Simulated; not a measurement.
Base system: BN in the zinc blende structure (space group F-43m, No. 216; a = 3.605 Å).

The other end (x = 1) is BAs in the zinc blende structure (space group F-43m, No. 216): 13.55 Å³/atom, gap 1.08 eV.

All numbers come from an electronic-structure code, PBEsol, PAW, cutoff 420 eV, spin-orbit coupling left out, earlier PAW set.

For the base:

| Quantity | Result |
|---|---|
| Valence-band top at Γ | 0.00, 0.00, 0.00 eV |

The change: As replaces 50.0 % of the N, ordered in a cell of 8 atoms (starting symmetry P-4m2) and fully relaxed.

Tabulated Pauling electronegativity and covalent radius: N 3.04, 0.71 Å; As 2.18, 1.19 Å.

Starting cell:

```
CELL_PARAMETERS angstrom
      0.00000    -2.13280    -2.13280
      0.00000    -2.13280     2.13280
     -8.53121     0.00000     0.00000
ATOMIC_POSITIONS crystal
  N  0.50000 0.00000 0.62500
  As 0.00000 0.50000 0.37500
  As 0.50000 0.00000 0.12500
  N  0.00000 0.50000 0.87500
  B  0.00000 0.00000 0.00000
  B  0.50000 0.50000 0.75000
  B  0.00000 0.00000 0.50000
  B  0.50000 0.50000 0.25000
```

Problem. What happens to the mixing energy?

Solution. The mixing energy is +0.635 eV/atom.

Problem. Estimate the effect on the valence-band top at Γ.

Solution. The valence-band top at Γ (three highest levels, from the VBM) changes from 0.00, 0.00, 0.00 eV to 0.00, 0.00, -1.83 eV.

Problem. Predict the new deviation of the volume from the linear.

Solution. The deviation of the volume from the linear (Vegard-type) interpolation comes out as -3.6 %.

Problem. How does this affect the mean first-shell distances?

Solution. The mean first-shell distances amounts to N–B 1.703 Å (end compound 1.561 Å), As–B 1.965 Å (end compound 2.064 Å).

Each cell is one ordered arrangement of few atoms, which overstates ordering effects compared with a random alloy. Stability against distortions was not tested.
